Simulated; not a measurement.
Start of a relaxation of wurtzite InN, (0001) cell, strained to GaN -2.0% (held in plane at the lattice of GaN strained by -2 %):

```yaml
crystal:
  lattice:
    - [3.15378, 0.00000, 0.00000]
    - [-1.57689, 2.73125, 0.00000]
    - [0.00000, 0.00000, 6.27491]
  atoms:
    - { symbol: In, position: [0.33333, 0.66667, 0.00000] }
    - { symbol: N, position: [0.33333, 0.66667, 0.37600] }
    - { symbol: In, position: [0.66667, 0.33333, 0.50000] }
    - { symbol: N, position: [0.66667, 0.33333, 0.87600] }
```

Computed with PBE (plane waves to 420 eV, PAW). Scalar-relativistic, without spin–orbit coupling. Its k-point mesh 12×12×5, Fermi–Dirac width 0.01 eV.

Held fixed: cell quantities a, b, angles; free forces relaxed under 0.01 eV/Å.

**Question.** What does it relax into, and how much energy is released?

**Answer.** The energy falls by 0.812 eV, and the end has space group P6_3mc, which the start had and the run cannot lower.

```yaml
crystal:
  lattice:
    - [3.15378, 0.00000, 0.00000]
    - [-1.57689, 2.73125, 0.00000]
    - [0.00000, 0.00000, 6.27169]
  atoms:
    - { symbol: In, position: [0.33333, 0.66667, 0.02014] }
    - { symbol: N, position: [0.33333, 0.66667, 0.35586] }
    - { symbol: In, position: [0.66667, 0.33333, 0.52014] }
    - { symbol: N, position: [0.66667, 0.33333, 0.85586] }
```
